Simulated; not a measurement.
Consider GeSe in the GeS type structure (space group Pnma, No. 62; a = 10.5197 Å, b = 3.8237 Å, c = 4.1429 Å; layered, stacked along the Cartesian x axis). Axes: x, y, z lie along a, b, c of the conventional cell.

Levels (PAW): PBEsol-D3(BJ) (420 eV, scalar-relativistic without spin-orbit coupling); HSE06 (420 eV, without spin-orbit coupling).

Its gap is 0.11 eV with PBEsol-D3(BJ) and 0.58 eV with HSE06.

Modification: compressive biaxial strain of 2.51 % in the plane normal to [001], as in epitaxy on a mismatched substrate; the out-of-plane cell vector and the atoms relax.

With PBEsol-D3(BJ) the gap becomes 0.38 eV.

If the HSE06 correction stayed the same, what would the HSE06 gap be, and what does the HSE06 run give?

A rigid correction of +0.47 eV gives 0.85 eV. The HSE06 run gives 0.85 eV, so the two effects roughly add.

Single points use the geometry relaxed with PBEsol-D3(BJ). HSE06 gaps are upper bounds (no full band path). Stability against distortions was not tested. A zero or small gap of GeSe can be the functional's error rather than a property of the material.
